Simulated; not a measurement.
# Variants of one calculation on a sheet of HfS2 (3 atoms in the cell)

```
CELL_PARAMETERS angstrom
      3.61343     0.00000     0.00000
     -1.80672     3.12932     0.00000
      0.00000     0.00000    16.93792
ATOMIC_POSITIONS crystal
  Hf 0.99977 0.99186 0.50280
  S  0.34933 0.67657 0.58799
  S  0.65090 0.33157 0.40921
```

Base run A: PBE run with an electronic-structure code, self-consistent single point.

Its settings: basis.ecutwfc = 30.9 Ry; kpoints.mp_grid.grid = 6 6 1; hamiltonian.xc = pbe; hamiltonian.pseudopotentials = {kind: paw} (the program's default PAW files); scf.occupations.method = cold; scf.occupations.width = 0.0073 Ry.

The starting cell was generated: these elements placed on a structure prototype, without a prior relaxation; it need not be a known phase or ordering of this composition. Its atoms were displaced at random. Spin-orbit coupling is off. In the base run, forces exceed 1 eV/Å.

ΔF is the free energy per atom less that of run A. A dash stands where there is no value to compare (another energy zero or no entropy term, no result, no spin, no clean gap, or a mesh too coarse for one). Absolute energies have different zeros for different potentials, functionals, Hubbard and dispersion terms and are not compared across them.

Runs:
- B: scf.convergence.dr2_threshold: default (1e-07 eV) → 1e-06 eV
- C: kpoints.mp_grid.grid: 6 6 1 → 4 4 1; hamiltonian.xc: pbe → hse06; kpoints.mp_grid.shift: default → 0.5 0.5 0 [HSE06]
- D: kpoints.mp_grid.grid: 6 6 1 → 9 9 1
- E: scf.occupations.method: cold → fermi_dirac; scf.occupations.width: 0.0073 Ry → 0.022 Ry
- F: scf.mixing.preconditioner: default (the program chose Resta) → local_kerker

| run | ΔF (meV/atom) | largest force (eV/Å) | gap on the mesh (eV) | k-points |
|---|---|---|---|---|
| A | 0.00 | 1.223 | 0.904 | 20 |
| B | 0.00 | 1.223 | 0.904 | 20 |
| C | – | 1.459 | 2.389 | 8 |
| D | -4.0 | 1.217 | 0.937 | 41 |
| E | -11.6 | 1.162 | – | 20 |
| F | 0.00 | 1.223 | 0.904 | 20 |

Run D against A: The free energy goes down by 4.0 meV/atom, the largest force hardly changes (1.223 to 1.217 eV/Å) and the gap on the mesh goes from 0.904 to 0.937 eV. The wider gap is an effect of sampling: the 9 9 1 mesh leaves out the M points, which the 6 6 1 mesh holds.

Run E against A: The free energy falls by 11.6 meV/atom and the largest force goes from 1.223 to 1.162 eV/Å.

Run C against A: The largest force goes from 1.223 to 1.459 eV/Å and the gap on the mesh goes from 0.904 to 2.389 eV. This rise isn't the functional's alone: the shifted 4 4 1 mesh leaves out Γ, where run A has the top of its valence band, and the M points, so it overestimates the HSE06 gap.

Keys are those of the program.
